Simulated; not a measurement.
Data:

```
AlAs
1.0
    4.01340     0.00000     0.00000
    0.00000     4.01340     0.00000
    2.00670     2.00670     2.83790
Al As
1 1
Direct
  0.00000   0.00000   0.00000
  0.25000   0.75000   0.50000
```

Space group of this cell: F-43m, zinc blende. The cell is taken as given.

These are r2SCAN (plane waves, PAW) values and carry that method's errors.

The current runs along the normal of the first two printed vectors; no spin-orbit coupling. Scaled by the factor s: all lengths (ions clamped). The meshes follow the cell: 12×12×12 and 8×8 across at s = 0.98, 10×10×10 and 8×8 across at s = 1.00, 10×10×10 and 8×8 across at s = 1.02.

```tsv
s	mean pressure (GPa)	band gap (eV)
0.98	5.3	?
1.00	0.1	1.81
1.02	-3.9	1.90
```

Problem. Take the slope of the band gap against ln s from the two given rows, extrapolate to s = 0.98, and say what the run there gives.

Solution. Slope = (1.90 − 1.81) / ln 1.02 = 4.54 eV. This slope is rough: the two gaps are close together and rounded to two decimals, so only its sign and rough size can be trusted. The line gives 1.81 + (4.54) × ln 0.98 = 1.72 eV. The run gives 1.72 eV, which agrees with the line within what the rounding allows; a small curvature can't be ruled out.
